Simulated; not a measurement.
zinc blende BP, (110) cell, strained to SiC (held in plane at the lattice of SiC): strain -3.70 and -3.71 % in plane, +1.14 % along the normal after relaxing.

```
CELL_PARAMETERS angstrom
      3.09705     0.00000     0.00000
      0.00000     4.37979     0.00000
      0.00000     0.00000     3.25301
ATOMIC_POSITIONS crystal
  B  0.00000 0.99732 0.00000
  P  0.50000 0.25268 0.00000
  B  0.50000 0.49732 0.50000
  P  0.00000 0.75268 0.50000
```

Methods: PBE (plane waves to 420 eV, PAW); PBE with spin-orbit coupling (plane waves to 420 eV, PAW); HSE06 (plane waves to 420 eV, PAW). Geometries and values that name no level are of the first. Values not marked SOC have no spin–orbit coupling; PBE gaps are too small against experiment. Its k-point mesh 10×7×9, Fermi–Dirac width 0.01 eV. HSE06 ran on meshes of its own (6×5×6); its edges and gaps are taken over the mesh and over extra points off it, mostly where PBE has its edges.

All levels ran on one geometry.

```tsv
level	mesh	gap (eV)	valence edge over the mean potential (eV)	conduction edge (eV)
PBE	10×7×9	0.46	8.25	8.71
HSE06	6×5×6	1.17	7.83	9.00
PBE+SOC	10×7×9	0.46	8.25	8.71
```
